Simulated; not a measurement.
A structure of GaSe on GaSe (facing atoms over hollows or bridges) off equilibrium:

```yaml
crystal:
  lattice:
    - [3.77091, 0.00000, 0.00000]
    - [-1.88546, 3.26571, 0.00000]
    - [0.00000, 0.00000, 30.70000]
  atoms:
    - { symbol: Se, position: [0.66667, 0.33333, 0.29316] }
    - { symbol: Ga, position: [0.33333, 0.66667, 0.33127] }
    - { symbol: Ga, position: [0.33333, 0.66667, 0.41140] }
    - { symbol: Se, position: [0.66667, 0.33333, 0.44951] }
    - { symbol: Se, position: [0.00000, 0.00000, 0.55049] }
    - { symbol: Ga, position: [0.33333, 0.66667, 0.58860] }
    - { symbol: Ga, position: [0.33333, 0.66667, 0.66873] }
    - { symbol: Se, position: [0.00000, 0.00000, 0.70684] }
```

Method: PBE+D3(BJ) (plane waves to 420 eV, PAW). Spin–orbit coupling is left out. Its k-point mesh 9×9×1, Fermi–Dirac width 0.01 eV. A dipole correction is on.

**Question.** What forces act on the atoms (eV/Å, in the order given)?

**Answer.** 
```json
[
 {"atom": "Se1", "Fx": "0.000", "Fy": "0.000", "Fz": "-0.080"},
 {"atom": "Ga2", "Fx": "0.000", "Fy": "0.000", "Fz": "0.176"},
 {"atom": "Ga3", "Fx": "0.000", "Fy": "0.000", "Fz": "-0.147"},
 {"atom": "Se4", "Fx": "0.000", "Fy": "0.000", "Fz": "0.045"},
 {"atom": "Se5", "Fx": "0.000", "Fy": "0.000", "Fz": "-0.046"},
 {"atom": "Ga6", "Fx": "0.000", "Fy": "0.000", "Fz": "0.147"},
 {"atom": "Ga7", "Fx": "0.000", "Fy": "0.000", "Fz": "-0.176"},
 {"atom": "Se8", "Fx": "0.000", "Fy": "0.000", "Fz": "0.080"}
]
```
